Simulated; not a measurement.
The reference is Rh2Ge (space group Pnma, No. 62; a = 5.491 Å, b = 4.011 Å, c = 7.578 Å).

Structures relaxed with r2SCAN, no spin-orbit coupling, earlier PAW set.

Base:

Simulated powder pattern, Cu Kα1, λ = 1.54056 Å (kinematic, ideal powder, no thermal factors, no anomalous dispersion; the 8 strongest lines at most, above 2 %, up to 2θ = 90°):

| 2θ (°) | I/Imax (%) | hkl |
|---|---|---|
| 36.47 | 38 | (112) |
| 39.23 | 22 | (103) |
| 39.75 | 57 | (210) |
| 40.54 | 33 | (202) |
| 41.57 | 89 | (211) |
| 42.25 | 100 | (013) |
| 45.18 | 59 | (020) |
| 48.96 | 24 | (203) |

Perturbation: cell and atoms relaxed at a pressure of 7 GPa.

**Question.** How do the reflections move or split?

**Answer.** 
Simulated powder pattern, Cu Kα1, λ = 1.54056 Å (kinematic, ideal powder, no thermal factors, no anomalous dispersion; the 8 strongest lines at most, above 2 %, up to 2θ = 90°):

| 2θ (°) | I/Imax (%) | hkl |
|---|---|---|
| 36.79 | 33 | (112) |
| 39.55 | 20 | (103) |
| 40.31 | 57 | (210) |
| 41.09 | 33 | (202) |
| 42.13 | 84 | (211) |
| 42.54 | 100 | (013) |
| 45.53 | 57 | (020) |
| 49.53 | 24 | (203) |

The indices refer to the base's conventional cell; one index is shown for lines that coincide.

Load acts through the strain it causes; cell and atoms are relaxed under it. Stability against distortions was not tested. No other phases were tried under pressure. All final runs are without spin polarisation.
